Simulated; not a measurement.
Al under a change: tensor shear ε_xy = +0.57 %

Start from Al in the fcc (Cu type) structure (space group Fm-3m, No. 225; a = 4.041 Å; relaxed with 0.1 eV smearing). Axes: x, y, z lie along the cube axes.

It is then changed as follows: a pure shear with ε_xy = ε_yx = 0.0057, atoms relaxed at fixed cell.

Method: PBE, PAW, cutoff 420 eV, without spin-orbit coupling. k-mesh 28×28×28 (Γ-centred); smearing 0.1 eV (Fermi–Dirac).

```csv
quantity,base,changed,shift
volume per atom,16.50 Å³,16.50 Å³,0.00 Å³
space group,Fm-3m (No. 225),Immm (No. 71),–
shortest interatomic distance,2.858 Å,2.841 Å,-0.0163 Å
energy relative to the base (free energy F),0 meV/atom,+0.2 meV/atom,+0.2 meV/atom
"pressure (mean of the normal stresses, compression positive)",0.0 GPa,0.0 GPa,0.0 GPa
band gap,zero,zero,–
"stress (xx, yy, zz, yz, xz, xy; compression positive)",–,"(0.0, 0.0, 0.0, 0.0, 0.0, -0.3) GPa",–
```

The cells carry an imposed strain or load. Whether these cells are dynamically stable was not tested.
